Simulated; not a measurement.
WSe2 (2H layers), cell W32Se64, begun in the crystal structure [in the run: it stayed crystalline; mean temperature 1127 K (target 1050 K); under uneven stress (diagonal components 1.3 GPa apart)]; MD at a mean temperature of 1127 K and a mean pressure of 0.4 GPa, 2.4 ps sampled (in preparation the cell's angles were held), k-points: Γ only, no spin polarisation or spin-orbit coupling.

Prepared at the same level. On the run's last frame a denser k-mesh moved the forces by 0.037 eV/Å rms, the static pressure by -0.37 GPa and the free energy by -19 meV/atom, which is about how far such values are converged. Warnings of the run: datasets by core, stress scf threshold loose, symmetry auto disabled.

Estimate the Se-W-Se angle; coordination of Se (bonds up to Se-W 3.34 Å); coordination of W (bonds up to Se-W 3.34 Å); first peak of g(Se-Se); first peak of g(W-W) that PBE + D3(BJ), large-core Se run with an electronic-structure code returns for this input.


* **Se-W-Se angle**: mean 103°, spread 27°, most frequent near 82°
* **coordination of Se (bonds up to Se-W 3.34 Å)**: 3.00 (3-fold 100 %)
* **coordination of W (bonds up to Se-W 3.34 Å)**: 6.00 (6-fold 100 %)
* **first peak of g(Se-Se)**: 3.33 Å, height 3.9
* **first peak of g(W-W)**: 3.29 Å, height 7.7
